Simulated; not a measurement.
Base system: Li$_{2}$O in the anti-fluorite structure (space group Fm-3m, No. 225; a = 4.6261 Å).

(Cell as relaxed with PBE.)

Levels (PAW): PBE (420 eV, spin-orbit coupling left out); r2SCAN (500 eV, scalar-relativistic without spin-orbit coupling).

Each level relaxes its own structure.

```
base                     PBE   r2SCAN
-------------------  -------  -------
volume per atom      8.25 Å³  7.97 Å³
lattice parameter a  4.626 Å  4.573 Å
band gap             4.98 eV  5.77 eV
```

The change: Sr takes the place of Li on all its sites, then cell and atoms are relaxed.

| quantity | PBE | r2SCAN |
|---|---|---|
| shift of the gap caused by the change | -4.72 eV | -5.28 eV |
| hole mass | 0.96 mₑ along k, 0.60 mₑ across (at L) | 1.7 mₑ along k, 0.58 mₑ across (at L) |
| gap character | indirect, L → Γ–X (58 % along) | indirect, L → Γ |
| band gap | 0.26 eV | 0.49 eV |
| lattice parameter a | 6.546 Å | 6.455 Å |

PBE's shift of the gap caused by the change lies 0.554 eV above r2SCAN's; they disagree on the gap character; PBE's band gap lies 0.23 eV below r2SCAN's; PBE's lattice parameter a lies 0.0915 Å above r2SCAN's (1.4 %). Neither level is exact; r2SCAN is the comparison here, not a measurement.

Effective masses come from finite differences of ±0.01 Å⁻¹. Along k means along the line from Γ to the band edge. Whether these cells are dynamically stable was not tested. As relaxed here, Sr2O is a hypothetical phase, not in the database extracts checked. A zero or small gap of Sr2O can be the functional's error rather than a property of the material.
